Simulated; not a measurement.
Start of a relaxation of (Ga,In)As alloy cell Ga3InAs4 (wurtzite start), prepared with a machine-learned potential:

```
CELL_PARAMETERS angstrom
      8.28332    -0.00058     0.00096
     -0.00050     7.17028    -0.00003
      0.00079    -0.00003     6.81719
ATOMIC_POSITIONS crystal
  In 0.00017 0.32852 0.00108
  Ga 0.49811 0.33532 0.00199
  Ga 0.25619 0.83094 0.99975
  Ga 0.74510 0.83724 0.00282
  Ga 0.25874 0.16691 0.50131
  Ga 0.74616 0.16372 0.50006
  Ga 0.49529 0.66250 0.50456
  In 0.99842 0.67232 0.49903
  As 0.00167 0.31598 0.39014
  As 0.50277 0.33587 0.37099
  As 0.26267 0.84068 0.36660
  As 0.73272 0.83797 0.36833
  As 0.26302 0.15823 0.86808
  As 0.73653 0.16175 0.86739
  As 0.50208 0.66434 0.87226
  As 0.99916 0.68394 0.88777
```

All values below come from PBE (plane waves to 420 eV, PAW). No spin–orbit coupling. Its k-point mesh 3×4×4, Fermi–Dirac width 0.01 eV.

Held fixed: nothing of the cell; free forces relaxed under 0.03 eV/Å.

Problem. What does it relax into, and how much energy is released?

Solution. The energy falls by 0.029 eV, and the end has space group Pmc2₁ but for small leftover displacements (a tight symmetry tolerance finds only its subgroup Pc).

```
CELL_PARAMETERS angstrom
      8.27142    -0.00014    -0.00057
     -0.00012     7.13578    -0.00056
     -0.00047    -0.00053     6.79810
ATOMIC_POSITIONS crystal
  In 0.99986 0.32956 0.00244
  Ga 0.49979 0.33380 0.99939
  Ga 0.25888 0.83614 0.00011
  Ga 0.74123 0.83618 0.00007
  Ga 0.25893 0.16329 0.50017
  Ga 0.74129 0.16342 0.50011
  Ga 0.49974 0.66575 0.49936
  In 0.99973 0.67006 0.50237
  As 0.00009 0.31236 0.39300
  As 0.50005 0.33764 0.37006
  As 0.26327 0.83857 0.36803
  As 0.73625 0.83869 0.36802
  As 0.26334 0.16086 0.86808
  As 0.73634 0.16089 0.86807
  As 0.50001 0.66180 0.87000
  As 0.00002 0.68721 0.89288
```
